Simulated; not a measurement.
# BeS (I-4m2): band-edge transport data

Consider the following.

```
CELL_PARAMETERS angstrom
      0.00000     2.40816     2.45768
      2.40816     0.00000     2.45768
      2.40816     2.40816     0.00000
ATOMIC_POSITIONS crystal
  Be 0.00000 0.00000 0.00000
  S  0.75000 0.75000 0.75000
```

Calculation: PBEsol with spin-orbit coupling, rigid bands (plane waves, PAW). Condition of this run: uniaxial stress zz = -2 GPa (compression positive) (the target of the relaxation). Geometry: cell and atoms relaxed with PBEsol, then loaded as said.

```yaml
band_gap: 2.80 eV
electron conductivity mass (300 K, dilute): 0.43 (x), 0.43 (y), 0.29 (z) mₑ
hole conductivity mass (300 K, dilute): 0.69 (x), 0.69 (y), 0.75 (z) mₑ
effective density of states N_c (300 K): 1.4e19 cm⁻³
effective density of states N_v (300 K): 2.3e19 cm⁻³
density_of_states_mass_electrons: 0.67 mₑ
density_of_states_mass_holes: 0.94 mₑ
Seebeck coefficient, n-type 1e19 cm⁻³, 300 K: -243 μV/K
best n-type power factor at 300 K for τ = 10 fs (best axis; densities from 1e16 to 1e21 cm⁻³ tried, whether or not they can be reached): 7.2 μW/(cm·K²) at 3e19 cm⁻³
Seebeck coefficient, p-type 1e19 cm⁻³, 300 K: 340 μV/K
```

Rigid bands; masses and Seebeck coefficients take one relaxation time τ for all states and one kind of carrier; polarons and phonon drag are left out.
